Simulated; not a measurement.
Worked example: self-consistent single point of BAs (Imm2, 2 atoms in the cell) in the unnamed code.

Method of the run: PBE (plane waves, PAW; the unnamed code).

The change in words: 1 x 1 x 1 supercell, one B atom moved by 0.02 angstrom along z. Reference geometry:
```yaml
crystal:
  lattice:
    - [0.00000, 2.38283, 2.38283]
    - [2.38283, 0.00000, 2.38283]
    - [2.38283, 2.38283, 0.00000]
  atoms:
    - { symbol: B, position: [0.00000, 0.00000, 0.00000] }
    - { symbol: As, position: [0.25000, 0.25000, 0.25000] }
```

Reference input (self-consistent single point, DFT, PBE, plane waves, default PAW files): basis.ecutwfc = 420 eV; kpoints.mp_grid.grid = 9 9 9; hamiltonian.xc = pbe; hamiltonian.pseudopotentials = {kind: paw} (the program's default PAW files); scf.occupations.method = fermi_dirac; scf.occupations.width = 0.02 eV. This run's input differs from it in these lines:

```diff
@@ -7,3 +7,3 @@
   atoms:
-    - { symbol: B, position_ang: [0.000000, 0.000000, 0.000000] }
+    - { symbol: B, position_ang: [0.000000, 0.000000, 0.020001] }
     - { symbol: As, position_ang: [1.191415, 1.191415, 1.191415] }
```

The program printed (abridged):

```
SCF iter   1: F=—  HF=-5012.092175 eV  |F-HF|=—  |Δ(HF+E_count)|=         —  Δρ=8.30e-4  dr2=1.16e-4  ethr=1.77e-3  ⟨swp⟩=6.0  Hψ=9016  notcnv=0
all-band conjugate gradients solve this SCF's bands
preconditioner: auto → none
SCF iter   2: F=—  HF=-5012.092272 eV  |F-HF|=—  |Δ(HF+E_count)|=   9.76e-5  Δρ=4.66e-4  dr2=3.54e-5  ethr=6.42e-7  ⟨swp⟩=3.0  Hψ=4350  notcnv=0
SCF iter   3: F=—  HF=-5012.092298 eV  |F-HF|=—  |Δ(HF+E_count)|=   2.62e-5  Δρ=2.52e-4  dr2=6.37e-6  ethr=1.97e-7  ⟨swp⟩=2.1  Hψ=2665  notcnv=0
SCF iter   4: F=—  HF=-5012.092321 eV  |F-HF|=—  |Δ(HF+E_count)|=   2.27e-5  Δρ=5.04e-5  dr2=6.40e-7  ethr=3.54e-8  ⟨swp⟩=3.0  Hψ=2750  notcnv=0
iter 5 did not close the SCF: its close was put off for the readings that it lacked (scf_convergence_deferred on its scf_iter line)
SCF iter   5: F=-5012.092321 eV  HF=-5012.092321 eV  |F-HF|=5.48e-8  |Δ(HF+E_count)|=   3.23e-7  Δρ=1.90e-5  dr2=8.77e-8  ethr=3.56e-9  ⟨swp⟩=2.8  Hψ=2729  notcnv=0
SCF iter   6: F=-5012.092321 eV  HF=-5012.092321 eV  |F-HF|=7.24e-9  |Δ(HF+E_count)|=   7.64e-9  Δρ=5.20e-6  dr2=5.11e-9  ethr=4.87e-10  ⟨swp⟩=2.6  Hψ=5428  notcnv=0
SCF 1 converged in 6 iterations: F = -5012.092321 eV  dr2 = 5.11e-9
Free energy (F): -5012.092321 eV
Internal energy: -5012.092321 eV  (E = F + TS)
E sigma→0 (E₀):  -5012.092321 eV
Fermi energy:    11.904395 eV
--- Forces (eV/Å), atoms counted from 1 ---
  atom   1  B      0.00000000    -0.00000000    -0.33665121
  atom   2  As     0.00000000    -0.00000000     0.33663937
--- Stress (GPa, compression-positive) ---
        3.840160       0.901482       0.000000
        0.901482       3.840160       0.000000
       -0.000000       0.000000       3.802879
  P = ⅓ Tr σ = 3.8277 GPa (38.277 kbar)
  The stress holds the Pulay correction. Without it, at fixed plane waves, as pw.x and ABINIT print it: P = 3.7252 GPa
```

The run converged in 6 iterations. Against the reference run the free energy rises by 1.7 meV/atom, the pressure hardly changes (3.80 to 3.83 GPa), the largest force goes from 0.000 to 0.337 eV/Å and the gap on the mesh goes from 1.228 to 1.080 eV.

The starting cell has typed, rounded lattice constants, without a prior relaxation at this level. Its lattice was rescaled by up to half a per cent. For this run, on top of that: 1 x 1 x 1 supercell, one B atom moved by 0.02 angstrom along z. With a pressure of about 4 GPa the cell is away from its equilibrium volume at this level. The unnamed code's pressure includes its estimate of the finite-basis (Pulay) stress.

Keys are those of the unnamed code.
